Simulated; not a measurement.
## Effect of pressure 22.5 GPa on MnSi

Base system: MnSi (space group P2_13, No. 198; a = 4.557 Å; ferromagnetic).

Perturbation: a hydrostatic pressure of 22.5 GPa.

Computed with r2SCAN, spin-orbit coupling left out. k-mesh 10×10×10 (Γ-centred); smearing 0.05 eV (Fermi–Dirac).

| quantity | base | changed | shift |
|---|---|---|---|
| volume per atom | 11.83 Å³ | 10.38 Å³ | -1.45 Å³ |
| density | 5.83 g/cm³ | 6.64 g/cm³ | +0.81 g/cm³ |
| lattice parameter a | 455.7 pm | 436.2 pm | -19.41 pm |
| shortest interatomic distance | 231.9 pm | 220.6 pm | -11.3 pm |
| enthalpy H = E + PV relative to the base's energy | – | +1.55 eV/atom | – |
| band gap | zero | zero | – |
| magnetic state | ferromagnetic | ferromagnetic | – |
| largest site moment | 2.19 μB | 1.04 μB | -1.15 μB |

Final structure:

```
CELL_PARAMETERS angstrom
      4.36242     0.00000     0.00000
      0.00000     4.36242     0.00000
      0.00000     0.00000     4.36242
ATOMIC_POSITIONS crystal
  Mn 0.13848 0.13848 0.13848
  Mn 0.63848 0.36152 0.86152
  Mn 0.86152 0.63848 0.36152
  Mn 0.36152 0.86152 0.63848
  Si 0.84646 0.84646 0.84646
  Si 0.34646 0.65354 0.15354
  Si 0.15354 0.34646 0.65354
  Si 0.65354 0.15354 0.34646
```

The magnetic state is the one reached from the starting moments; the real material's order can differ, and small cells can't hold many antiferromagnetic ones. Load acts through the strain it causes; cell and atoms are relaxed under it. Stability against distortions was not tested. Competing high-pressure phases were not computed.
